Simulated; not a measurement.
System: interstitial Sb in zinc-blende AlSb (charge state +1). Method: PBE, PAW (plane waves to 420 eV).

Settings: 64 host sites, the relaxed PBE lattice, one k-point at (0.250, 0.250, 0.250), smearing 0.01 eV, spin-restricted, no image-charge correction. No zero-point or tunnelling terms. Spin-orbit coupling is left out. The charge state is imposed; whether it is stable for some Fermi level was not computed. Sites that were not tried may lie lower.

Barriers: single points on a 2×2×2 k-point mesh shifted by half a step at the bands' geometries (they differ from the bands' own by up to 0.17 eV, and are uncertain by about as much).

A. one Sb atom jumps by itself; the atom moves 1.73 Å along (0.16, 0.15, 0.16) of the unit cell; the moving atom starts with neighbours Al at 2.66, 2 Al at 2.85, Al at 2.93; 2 Sb at 3.06, 2 Sb at 3.21, 2 Sb at 3.44 Å and ends with 3 Al at 2.78; 3 Sb at 2.86 Å; the start lies 0.22 eV above the lowest site run; saddle order not checked, on a symmetry element.
B. several atoms move together, Sb the farthest; the atom moves 1.23 Å along (0.14, -0.03, 0.14) of the unit cell; the moving atom starts with neighbours Al at 2.66, 2 Al at 2.85, Al at 2.93; 2 Sb at 3.06, 2 Sb at 3.21, 2 Sb at 3.44 Å and ends with Al at 2.56, Al at 3.20, Al at 3.21; 2 Sb at 2.83 Å; the start lies 0.22 eV above the lowest site run; saddle order not checked.

A band can be held on a symmetry element, so unchecked saddle points there may be too high.

Task: Rank these by forward barrier (lowest first), as PBE, PAW gives it.

Result: B (0.037 eV), A (0.30 eV)
